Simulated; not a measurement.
## A computed series for TaS2: point defects

The reference is a 12-atom supercell of TaS$_{2}$ in the CdI2 type structure (space group P-3m1, No. 164; layered, stacked along the Cartesian z axis) at its relaxed geometry.

```
CELL_PARAMETERS angstrom
      6.65875     0.00000     0.00000
     -3.32937     5.76665     0.00000
     -1.66469    -2.88332     5.78619
ATOMIC_POSITIONS crystal
  Ta 0.00000 0.00000 0.00000
  Ta 0.00000 0.50000 0.00000
  Ta 0.50000 0.00000 0.00000
  Ta 0.50000 0.50000 0.00000
  S  0.30012 0.46678 0.26690
  S  0.30012 0.96678 0.26690
  S  0.80012 0.46678 0.26690
  S  0.80012 0.96678 0.26690
  S  0.69988 0.53322 0.73310
  S  0.69988 0.03322 0.73310
  S  0.19988 0.53322 0.73310
  S  0.19988 0.03322 0.73310
```

One neutral defect a cell, atoms relaxed at fixed cell.

Calculations: PBE-D3(BJ), PAW, 420 eV (scalar-relativistic without spin-orbit coupling), earlier PAW set.

```csv
change,largest displacement of a host atom from its site in the perfect cell,pressure
perfect supercell,–,0.0 GPa
S vacancy,0.08 Å,-3.1 GPa
P on a S site,0.04 Å,0.1 GPa
"Li interstitial (started 2.35 Å from the nearest host atom), symmetric start",0.06 Å,1.9 GPa
S on a Ta site (antisite),___,___
```

What belongs in the blanks?


- S on a Ta site (antisite), largest displacement of a host atom from its site in the perfect cell: 0.22 Å
- S on a Ta site (antisite), pressure: 2.6 GPa

The cell is small, so the values are those of an ordered compound at a high defect concentration; dilute-limit values will differ. Defects with a symmetric start kept the site's symmetry and may sit on a saddle; the others started slightly shaken. The final runs are not spin-polarised. An odd electron count without spin: TaS2, Ta4PS7, LiTa4S8 and TaS3.
